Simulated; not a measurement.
We look at the formation energy of WB (rock salt, Fm-3m) from the elements. Reaction: B (R-3m) + W (bcc) → WB (rock salt). A negative value means that the right-hand side lies lower. The value is per atom of the solid.

WB (rock salt, Fm-3m), 2 atoms in the cell; this is a structure built by hand that this text hasn't matched to a measured one; spin state with PBE: run without spin, k-point mesh 12×12×12 on the run's own vectors.
```
WB
1.0
    0.00000     2.23507     2.23507
    2.23507     0.00000     2.23507
    2.23507     2.23507     0.00000
B W
1 1
Direct
  0.00000   0.00000   0.00000
  0.50000   0.50000   0.50000
```

B (R-3m), 12 atoms in the cell, k-point mesh 8×8×8 on the run's own vectors. Conventional cell: a = b = 4.8986 Å, c = 12.5463 Å, α = β = 90.00°, γ = 120.00°.

W (bcc, Im-3m), 1 atom in the cell; spin state with PBE: run without spin, k-point mesh 26×26×26 on the run's own vectors. Conventional cell: a = b = c = 3.1837 Å, α = β = γ = 90.00°.

Plane-wave PAW calculations with the program, its default PAW set, cutoff 500 eV. The structures are at rest with PBE; other levels are single points on them. Neutral cells; Fermi-Dirac smearing of at most 0.10 eV in the solids, energies taken to zero width. The lattices are those relaxed with PBE, so at other levels the solids can be strained. A dispersion term (D3(BJ), or D4 for r2SCAN) was computed beside these levels and is taken off wherever the name lacks it. Static lattices, no vibrational contributions. No structure search was made; lower ones may exist. Spin-orbit coupling is left out.

Predict the value from r2SCAN.

-0.13 eV/atom, for B (R-3m) + W (bcc) → WB (rock salt).
